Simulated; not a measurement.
Antifluorite K2Te was calculated with r²SCAN+SOC (PAW).

Settings: plane-wave cutoff 560 eV, 8×8×8 k mesh, Fermi–Dirac smearing 0.01 eV, PAW data made under PBE.

Properties against volume:

```json
[
 {"V (Å³/atom)": "42.930", "P (GPa)": "1.01", "direct gap at Γ (eV)": "2.615", "smallest gap on the k mesh (eV)": "2.533"},
 {"V (Å³/atom)": "43.844", "P (GPa)": "0.63", "direct gap at Γ (eV)": "2.555", "smallest gap on the k mesh (eV)": "2.482"},
 {"V (Å³/atom)": "44.757", "P (GPa)": "0.30", "direct gap at Γ (eV)": "2.498", "smallest gap on the k mesh (eV)": "2.433"},
 {"V (Å³/atom)": "45.671", "P (GPa)": "0.00", "direct gap at Γ (eV)": "2.444", "smallest gap on the k mesh (eV)": "2.385"},
 {"V (Å³/atom)": "46.584", "P (GPa)": "-0.27", "direct gap at Γ (eV)": "2.391", "smallest gap on the k mesh (eV)": "2.339"},
 {"V (Å³/atom)": "47.497", "P (GPa)": "-0.51", "direct gap at Γ (eV)": "2.340", "smallest gap on the k mesh (eV)": "2.295"},
 {"V (Å³/atom)": "48.411", "P (GPa)": "-0.73", "direct gap at Γ (eV)": "2.292", "smallest gap on the k mesh (eV)": "2.252"}
]
```

The fundamental gap (2.39 eV at the equilibrium volume, with added k points) lies elsewhere than Γ–Γ.

Note: the relaxation could not lower the start's symmetry, so the cell can be a saddle point above a distorted one.

The program is an electronic-structure code.
